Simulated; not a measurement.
Reference: InP (P6_3mc), r2SCAN with spin-orbit coupling, rigid bands (plane waves, PAW); axes and stresses refer to this cell.

```
InP
1.0
    4.14872     0.00000     0.00000
   -2.07436     3.59290     0.00000
    0.00000     0.00000     6.80998
In P
2 2
Direct
  0.33333   0.66667   0.00024
  0.66667   0.33333   0.50024
  0.33333   0.66667   0.37476
  0.66667   0.33333   0.87476
```

band gap: 1.17 eV
Seebeck coefficient, n-type 1e19 cm⁻³: -62 μV/K
Seebeck coefficient, p-type 1e19 cm⁻³: 298 μV/K

| Change | band gap | Seebeck coefficient, n-type 1e19 cm⁻³ | Seebeck coefficient, p-type 1e19 cm⁻³ |
|---|---|---|---|
| biaxial stress in the c plane of 1 GPa (compression positive) | 1.18 eV | [?] | [?] |
| hydrostatic pressure of -1 GPa (compression positive) | 1.07 eV | -59 μV/K | 300 μV/K |
| hydrostatic pressure of -3 GPa (compression positive) | 0.87 eV | -52 μV/K | 304 μV/K |
| hydrostatic pressure of 2 GPa (compression positive) | 1.33 eV | -68 μV/K | 295 μV/K |
| hydrostatic pressure of 4 GPa (compression positive) | 1.48 eV | [?] | 292 μV/K |

Problem. Some entries are withheld; supply them.

Solution. 
- biaxial stress in the c plane of 1 GPa (compression positive), Seebeck coefficient, n-type 1e19 cm⁻³: -64 μV/K
- biaxial stress in the c plane of 1 GPa (compression positive), Seebeck coefficient, p-type 1e19 cm⁻³: 293 μV/K
- hydrostatic pressure of 4 GPa (compression positive), Seebeck coefficient, n-type 1e19 cm⁻³: -78 μV/K

Seebeck coefficients are for the stated density at 300 K, with one relaxation time for all states and whether or not that doping can be reached. Stresses and pressures are the targets of the relaxation.  The structure type is held under load, also where the real crystal would transform.

InP (P6_3mc) is not the form stable at room temperature and pressure; it is a metastable, high-pressure, high- or low-temperature or hypothetical form.
